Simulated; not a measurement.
# SrHg: tensor shear ε_yz = +3.05 %

Start from SrHg in the CsCl type structure (space group Pm-3m, No. 221; a = 3.9188 Å). Axes: x, y, z lie along the cube axes.

One thing is altered: tensor shear ε_yz = +3.05 % (engineering shear γ = 0.0610), atoms relaxed at fixed cell.

Calculations: PBEsol (plane waves to 420 eV, PAW, no SOC). Γ-centred 12×12×12 mesh, Fermi–Dirac width 0.05 eV.

The volume per atom shrinks by 0.03 Å³, from 30.09 Å³ to 30.06 Å³ and the space group goes from Pm-3m (No. 221) to Cmmm (No. 65). The shortest interatomic distance falls by 0.069 Å to 3.325 Å and the energy increases by 7.2 meV/atom. The pressure (mean of the normal stresses, compression positive) goes from zero to 0.2 GPa and the band gap is still zero. The stress (xx, yy, zz, yz, xz, xy; compression positive) comes out as (0.2, 0.1, 0.1, -1.3, 0.0, 0.0) GPa (rough).

Without a gap, meshes like the base's 12×12×12 leave anisotropic stresses uncertain by several tenths of a GPa, and small strain energies with them. The cells carry an imposed strain or load. Stability against distortions was not tested.

The program is a quantum-chemistry and plane-wave code.
